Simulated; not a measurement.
Consider Sb$_{2}$Te$_{3}$ in the Bi2Te3 type structure (space group R-3m, No. 166; a = 4.276 Å, c = 29.825 Å (hexagonal axes)).

Now apply this change: Bi replaces 50.0 % of the Sb, ordered in a cell of 5 atoms (starting symmetry R3m) and fully relaxed.

The other end (x = 1) is Bi2Te3 (space group R-3m, No. 166): 33.66 Å³/atom, gap 0.26 eV (both with PBE-D3(BJ), without spin-orbit coupling).

Levels (PAW): PBE-D3(BJ) (420 eV, no spin-orbit coupling); HSE06 (420 eV, scalar-relativistic without spin-orbit coupling).

The geometry is relaxed with PBE-D3(BJ).

- PBE-D3(BJ) band gap = 0.09 eV

With HSE06 at the same geometry, the band gap grows by 0.293 eV to 0.39 eV.

Single points use the geometry relaxed with PBE-D3(BJ). These are small ordered cells, not random alloys; other orderings at the same x differ. Spin-orbit coupling, missing from these runs, inverts the band edges at Γ in Sb2Te3 and Bi2Te3, so the gaps here compare the two functionals and aren't predictions of measured gaps. Whether these cells are dynamically stable was not tested. Sb2Te3 and Bi2Te3 are narrow-gap semiconductors in reality too.
